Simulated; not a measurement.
Start from MoP (space group P-6m2, No. 187; a = 3.242 Å, c = 3.194 Å; relaxed with 0.1 eV smearing). Axes: x lies along a and z along c of the hexagonal cell.

Computed with DFT with PBE, PAW potentials and a 420 eV plane-wave cutoff, no SOC.

Before the change:

* **Shortest interatomic distance**: 4.650 bohr
* **Pressure**: 0.0 GPa

It is then changed as follows: uniaxial strain ε_yy = +3.44 %, all other strain components held at zero, atoms relaxed at fixed cell.

Estimate the effect on the energy relative to the base, shortest interatomic distance and pressure.

The energy goes up by 17 meV/atom; the shortest interatomic distance grows by 0.035 bohr (4.650 bohr → 4.685 bohr); the pressure (mean of the normal stresses, compression positive) goes from zero to -6.3 GPa.

Stability against distortions was not tested. All final runs are without spin polarisation. An odd electron count without spin: MoP.
